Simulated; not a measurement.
**A computed series for WSi2: response to strain**

Take WSi₂ (space group I4/mmm, No. 139; a = 3.202 Å, c = 7.818 Å; relaxed with 0.1 eV smearing) as the base. Axes: x, y, z lie along a, b, c of the conventional cell.

Strains are applied to the cell and any free atomic positions relax.

Calculations: unnamed code, PBEsol, PAW, cutoff 420 eV, no SOC.

Candidates:
(a) uniaxial strain ε_zz = +1.50 %
(b) uniaxial strain ε_zz = −2.50 %
(c) uniaxial strain ε_zz = −3.00 %
(d) uniaxial strain ε_zz = +1.00 %
(e) uniaxial strain ε_zz = −2.00 %

Notes on the quantities. energy relative to the base: free energy F.

**Question.** Order them by energy relative to the base, highest first.

**Answer.** (c) uniaxial strain ε_zz = −3.00 % (+23 meV/atom), (b) uniaxial strain ε_zz = −2.50 % (+16 meV/atom), (e) uniaxial strain ε_zz = −2.00 % (+9.8 meV/atom), (a) uniaxial strain ε_zz = +1.50 % (+5.0 meV/atom), (d) uniaxial strain ε_zz = +1.00 % (+2.2 meV/atom)

Whether these cells are dynamically stable was not tested. The final runs are not spin-polarised.
